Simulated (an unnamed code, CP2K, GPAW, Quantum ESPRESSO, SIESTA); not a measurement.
**Code comparison for a (001) slab of NaCl (cut from a parent of space group no. 225; 8 atoms in the cell)**

Self-consistent single point.

```
CELL_PARAMETERS angstrom
      3.86645     0.00000     0.00000
     -3.86645     3.86645     0.00000
      0.00000     0.00000    20.38220
ATOMIC_POSITIONS crystal
  Cl 0.00000 0.50000 0.43146
  Cl 0.00000 0.00000 0.29437
  Cl 0.00000 0.50000 0.70562
  Cl 0.00000 0.00000 0.56854
  Na 0.00000 0.00000 0.43146
  Na 0.00000 0.50000 0.29437
  Na 0.00000 0.00000 0.70562
  Na 0.00000 0.50000 0.56854
```

All programs got the same cell, k-point mesh and kind of occupations (in the unnamed code's words: kpoints.mp_grid.grid = 6 6 1; scf.occupations.method = fermi_dirac; scf.occupations.width = 0.1 eV); potentials, basis and cutoffs are each program's usual ones.

| code | model | largest force (eV/Å) | gap on the mesh (eV) | k-points | cutoff |
|---|---|---|---|---|---|
| unnamed code | PBE, PAW files | 0.267 | 5.061 | 10 | 420 eV |
| CP2K | PBE, GPW, DZVP-MOLOPT-SR-GTH basis, GTH-PBE potentials (GTH_POTENTIALS) | 0.344 | 5.144 | 20 | grid 950 Ry |
| SIESTA | GGA PBE, numerical atomic orbitals DZP, PseudoDojo PBE standard norm-conserving potentials (rewritten from UPF to PSML) | 0.258 | 5.297 | 22 | grid 300 Ry |
| Quantum ESPRESSO | PBE, GBRV 1.5 ultrasoft (PBE) pseudopotentials | 0.272 | 5.061 | 10 | 40 Ry |
| GPAW | PBE, GPAW PAW datasets PBE (gpaw-data 1.0.1) | 0.268 | – | 13 | 800 eV |

Size of the force on each atom (eV/Å): Sizes of forces hide their directions.

| code | Cl1 | Cl2 | Cl3 | Cl4 | Na5 | Na6 | Na7 | Na8 |
|---|---|---|---|---|---|---|---|---|
| unnamed code | 0.007 | 0.267 | 0.267 | 0.007 | 0.009 | 0.077 | 0.077 | 0.009 |
| CP2K | 0.008 | 0.261 | 0.261 | 0.008 | 0.344 | 0.065 | 0.065 | 0.342 |
| SIESTA | 0.007 | 0.258 | 0.258 | 0.006 | 0.028 | 0.096 | 0.096 | 0.028 |
| Quantum ESPRESSO | 0.007 | 0.272 | 0.272 | 0.007 | 0.009 | 0.070 | 0.070 | 0.009 |
| GPAW | 0.005 | 0.268 | 0.268 | 0.005 | 0.009 | 0.076 | 0.076 | 0.009 |

A dash marks a value that a program does not give, or that is left out as unsure.

No gap is tabulated for GPAW: it is not read from that output, or partly filled or unconverged empty levels leave it unsure.

Gaps are read on the mesh.

The spread over the programs that give each value: largest force within 0.086 eV/Å (set by CP2K's outlying force on the inner Na atoms); gap on the mesh within 0.236 eV.

The starting cell comes from a database of computed structures (which also holds hypothetical and non-ambient phases and stackings), without a prior relaxation at this level. The slab is cut from that crystal, and its faces are unrelaxed. Its lattice was rescaled in the plane by a random factor within 2.5 % of one. On the unnamed code's run: Spin polarisation is off, though cut faces can carry moments; a gap of a slab can lie between surface states.

Why do the programs differ, and what cannot be compared?

Differences of this kind can come from the potentials, where these differ, and from what each basis and cutoff leave unconverged. The valence holds different numbers of electrons (unnamed code 64, CP2K 64, SIESTA 64, Quantum ESPRESSO 64, GPAW 56). The zero of total energies and Fermi levels follows the potentials and each program's conventions, so they are not compared here. CP2K and SIESTA use small atom-centred bases, whose incompleteness enters pressures, forces and empty levels differently from a plane-wave cutoff. The programs reduce the same mesh by symmetry to different extents, which changes the work and not the result. In the gap, SIESTA (by 0.236) lies more than 0.12 eV from the median of the plane-wave programs. In the force vectors, CP2K (by 0.353) lies more than 0.08 eV/Å from the median of the plane-wave programs. This arises on the inner Na atoms, where CP2K gives 0.344 and the plane-wave programs 0.009 eV/Å, while its forces on the other atoms agree closely with theirs. It is a numerical artefact of the CP2K run, most likely of its real-space grid with the hard Na potential, and not a real force on these atoms.

Left out of this page: ABINIT and FLEUR (stopped by limits of time or memory).

Keys are those of the unnamed code.
